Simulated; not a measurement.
Input:

```
CELL_PARAMETERS angstrom
      0.00000     2.16924     2.20161
      2.20161     0.00000     2.20161
      2.20161     2.16924     0.00000
ATOMIC_POSITIONS crystal
  N  0.75000 0.75000 0.75000
  Al 0.00000 0.00000 0.00000
```

No spin polarisation.

Level of theory: PBE, PAW, 420 eV (no SOC). k-mesh 13×13×13 (Γ-centred); smearing 0.05 eV (Fermi–Dirac).

Problem. What electron mass does the calculation give?

Solution. 0.50 mₑ along k, 0.33 mₑ across (at X).

Problem. Estimate the gap character.

Solution. Indirect, Γ → M.

The cells carry an imposed strain or load. Masses are band curvatures over ±0.01 Å⁻¹ around the edge. Along k means along the line from Γ to the band edge. Whether these cells are dynamically stable was not tested. The cell was made from AlN in the zinc blende structure (space group F-43m, No. 216) by this change: uniaxial strain ε_yy = −1.47 %. This is not the structure that AlN has at room temperature and ambient pressure.
